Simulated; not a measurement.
Start from ZnS in the zinc blende structure (space group F-43m, No. 216; a = 5.3904 Å). Axes: x, y, z lie along the cube axes.

Method: r2SCAN (PAW; 500 eV plane waves; without spin-orbit coupling), earlier PAW set.

Free-standing slabs (2 atom(s) a layer) normal to [110] with 15 Å of vacuum; in-plane cell held at bulk.

One change was made to it. Results:

The gap character comes out as direct at Γ; the shortest interatomic distance decreases by 0.0915 Å to 2.243 Å; the band gap goes up by 0.637 eV, from 2.70 eV to 3.33 eV.

Question: Which change produced these results?
(A) 1 layer
(B) 3 layers
(C) 2 layers
(D) 7 layers
(E) 5 layers

Answer: C, 2 layers. For comparison, the band gap in the other runs: 5 layers gives 2.94 eV; 7 layers gives 2.88 eV; 3 layers gives 2.86 eV; 1 layer gives 2.87 eV.

Whether these cells are dynamically stable was not tested. Labels are those of the standard path for the cell's own space group.
